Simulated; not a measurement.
**Competing hops of O vacancy in orthorhombic SrSnO3, charge state +2**

Defect migration in orthorhombic SrSnO3: O vacancy, charge state +2. Computed with PBE, PAW (plane waves to 420 eV).

80-site cell at the relaxed PBE lattice, one k-point at (0.250, 0.250, 0.250), smearing 0.01 eV, spin-restricted, no finite-size correction. No zero-point or tunnelling terms. The charge state is imposed; whether it is stable for some Fermi level was not computed. Forms of the defect that were not tried may lie lower.

Barriers: single points on a 2×2×2 k-point mesh shifted by half a step at the bands' geometries.

```csv
Route,Start site over the lowest site run (eV),Hop (Å),Forward barrier (eV),Backward barrier (eV),Neighbours at the start,Neighbours at the saddle,Saddle order,"Forward, on the band's own sampling (eV)"
one O atom jumps into the vacancy from a nearby O site,0.08,2.65,0.52,0.60,"Sn at 2.05, Sn at 2.14; Sr at 2.64 Å","Sn at 1.95; Sr at 2.41, Sr at 2.43 Å",first order,0.52
one O atom jumps into the vacancy from a nearby O site,0.08,2.66,0.57,0.65,"Sn at 2.05, Sn at 2.15; Sr at 2.52 Å","Sn at 1.95; Sr at 2.41, Sr at 2.42 Å",first order,0.57
one O atom jumps into the vacancy from a nearby O site,0.00,2.78,0.65,0.65,"Sn at 2.06, Sn at 2.16; Sr at 2.51 Å","Sn at 1.95; Sr at 2.41, Sr at 2.42 Å",first order,0.66
one O atom jumps into the vacancy from a nearby O site,0.00,2.67,0.67,0.67,"Sn at 2.06, Sn at 2.16; Sr at 2.54 Å","Sn at 1.95; Sr at 2.36, Sr at 2.48 Å",first order,0.66
one O atom jumps into the vacancy from a nearby O site,0.08,2.67,0.62,0.70,"Sn at 2.05, Sn at 2.16; Sr at 2.53 Å","Sn at 1.94; Sr at 2.38, Sr at 2.49 Å",first order,0.62
one O atom jumps into the vacancy from a nearby O site,0.08,2.68,0.66,0.74,"Sn at 2.06, Sn at 2.16; Sr at 2.63 Å",Sn at 1.95; Sr at 2.36 Å,inconclusive,0.66
```

Paths come from CI-NEB runs.  

The whole set of runs took very roughly 12 core-hours.
